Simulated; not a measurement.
Structure of amorphous Ti₂₄Si₂₄O₃ (periodic cell): The frame is taken from the quench, at a set temperature of 300 K (mean kinetic temperature of the stretch 331 K), run with the CHGNet potential and a short-range wall. O atoms were pushed apart under 1.9 Å during the dynamics, to hinder bonds among them. The volume is set by the preparation, not predicted. It is a model cell: composition and starting density were chosen by hand, and all elements were melted together. The cell is neutral and mostly a silicide, so oxide-like formal charges don't describe it. Levels lie close to the Fermi energy in this frame, and no moments were tried. The stretch lasted under a few ps.

```
CELL_PARAMETERS angstrom
      9.24545     0.00000     0.00000
      0.00000     9.24545     0.00000
      0.00000     0.00000     9.24545
ATOMIC_POSITIONS crystal
  Ti 0.06360 0.56066 0.14695
  Ti 0.55130 0.83515 0.75053
  Ti 0.46686 0.59490 0.53300
  Ti 0.28611 0.08157 0.76003
  Ti 0.77857 0.16939 0.62234
  Ti 0.66624 0.88701 0.43928
  Ti 0.35199 0.71384 0.23211
  Ti 0.29211 0.85974 0.52631
  Ti 0.60005 0.29027 0.08938
  Ti 0.26641 0.33952 0.96983
  Ti 0.63717 0.60122 0.26347
  Ti 0.93790 0.74324 0.89592
  Ti 0.86693 0.84291 0.17972
  Ti 0.41073 0.98372 0.03865
  Ti 0.28912 0.25704 0.48926
  Ti 0.51949 0.40735 0.77657
  Ti 0.97720 0.30647 0.44367
  Ti 0.93467 0.22351 0.09280
  Ti 0.80295 0.54911 0.70518
  Ti 0.16527 0.04904 0.26027
  Ti 0.89564 0.63375 0.43379
  Ti 0.75274 0.99626 0.92673
  Ti 0.26723 0.67549 0.85981
  Ti 0.76166 0.53563 0.00746
  Si 0.50101 0.07102 0.55695
  Si 0.37734 0.20534 0.21008
  Si 0.90030 0.05747 0.35994
  Si 0.09330 0.06399 0.54742
  Si 0.25700 0.44325 0.69860
  Si 0.47151 0.53494 0.02844
  Si 0.69931 0.42106 0.47019
  Si 0.98538 0.00226 0.78093
  Si 0.15099 0.08438 0.97924
  Si 0.82936 0.41094 0.24506
  Si 0.77071 0.29813 0.87172
  Si 0.62361 0.76676 0.02526
  Si 0.44215 0.98701 0.31824
  Si 0.15723 0.32241 0.23749
  Si 0.54936 0.12995 0.82944
  Si 0.20192 0.53373 0.40301
  Si 0.15337 0.83308 0.07219
  Si 0.04290 0.48293 0.88405
  Si 0.47897 0.39078 0.34672
  Si 0.06675 0.65697 0.64551
  Si 0.69026 0.05578 0.20173
  Si 0.82026 0.85030 0.67220
  Si 0.09281 0.77783 0.32775
  Si 0.04474 0.27381 0.71682
  O  0.57992 0.59833 0.71201
  O  0.75923 0.74410 0.33208
  O  0.33836 0.84766 0.77292
```

Calculation: PBE, scalar-relativistic without spin-orbit coupling (plane waves to 420 eV, PAW). Sampling: one k-point at (1/4, 1/4, 1/4); Fermi-Dirac width 0.1 eV; no spin polarisation. One k-point is coarse where levels lie close to the Fermi energy, as here: forces can move by some tenths of an eV/Å on a denser mesh.

**Question.** What static pressure (without the ions' kinetic part) does the frame have on this sampling and cutoff?

**Answer.** -0.39 GPa

**Question.** Predict the force on each atom.

**Answer.** 
```
atom     Fx     Fy     Fz
----  -----  -----  -----
Ti1   -0.08   0.07   0.05
Ti2    0.31  -0.13  -0.50
Ti3   -0.55  -0.61  -0.27
Ti4    0.35  -0.20  -1.23
Ti5    0.07  -1.03   0.04
Ti6   -0.42   1.10   0.86
Ti7    0.41   0.54   0.15
Ti8    0.16  -0.27   0.60
Ti9   -0.21   0.38  -0.36
Ti10   0.01  -0.56   0.29
Ti11  -1.79  -0.86  -0.90
Ti12   0.13  -0.23   0.39
Ti13   0.69   0.22  -0.19
Ti14   0.21   0.03  -0.36
Ti15  -0.36  -0.43   0.44
Ti16  -0.05  -0.21   0.10
Ti17   0.72   0.86  -0.17
Ti18  -0.21  -0.39   0.51
Ti19  -0.54  -0.35  -0.23
Ti20  -0.55  -1.06   0.77
Ti21   0.23  -1.41   0.11
Ti22   0.39   0.46   0.75
Ti23  -0.35  -0.53   0.11
Ti24   1.16  -0.94  -0.26
Si25  -0.10   0.88   1.02
Si26   0.30   0.64  -0.85
Si27  -0.61   0.14   0.25
Si28   0.24  -0.03  -0.47
Si29   0.35   0.05  -0.35
Si30  -0.05   0.23   0.41
Si31   1.40  -0.98   1.05
Si32   1.34   0.86   0.49
Si33  -0.92  -0.17   0.91
Si34   0.03   0.55  -0.38
Si35  -0.13  -0.47  -0.63
Si36  -0.74   0.64   0.38
Si37  -0.50  -1.36  -0.03
Si38  -0.07   0.49  -0.10
Si39  -0.09   0.78   0.06
Si40  -0.18   0.03   0.03
Si41  -0.58  -0.77   0.04
Si42  -1.32   0.19   0.22
Si43  -0.07   0.55  -0.65
Si44   0.36   0.19   0.73
Si45  -0.38   0.18  -0.71
Si46  -0.47  -0.38  -1.36
Si47   1.09   0.82   0.20
Si48   0.37   0.02  -0.09
O49    0.43   0.98  -0.04
O50    0.37   0.65  -0.52
O51    0.18   0.82  -0.33
```
(forces in eV/Å)
